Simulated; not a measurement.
Take Sr in the fcc (Cu type) structure (space group Fm-3m, No. 225) as the base.

```
CELL_PARAMETERS angstrom
      0.00000     3.01446     3.01446
      3.01446     0.00000     3.01446
      3.01446     3.01446     0.00000
ATOMIC_POSITIONS crystal
  Sr 0.00000 0.00000 0.00000
```

Cartesian axes are those of the cell as printed.

Calculations: PBE (plane waves to 420 eV, PAW, no spin-orbit coupling).

Base values:

The pressure is 0.0 GPa. The shortest interatomic distance is 4.263 Å.

One thing is altered: biaxial strain +3.00 %, plane normal [001], relaxed out of plane (Cartesian); in-plane vectors clamped, the third vector and the atoms free.

Problem. What happens to the pressure, energy relative to the base and shortest interatomic distance?

Solution. The pressure (mean of the normal stresses, compression positive) hardly moves (0.0 GPa against -0.1 GPa); the energy grows by 2.4 meV/atom; the shortest interatomic distance decreases by 0.033 Å, from 4.263 Å to 4.230 Å.

No phonon test of stability was made.

The program is a quantum-chemistry and plane-wave code.
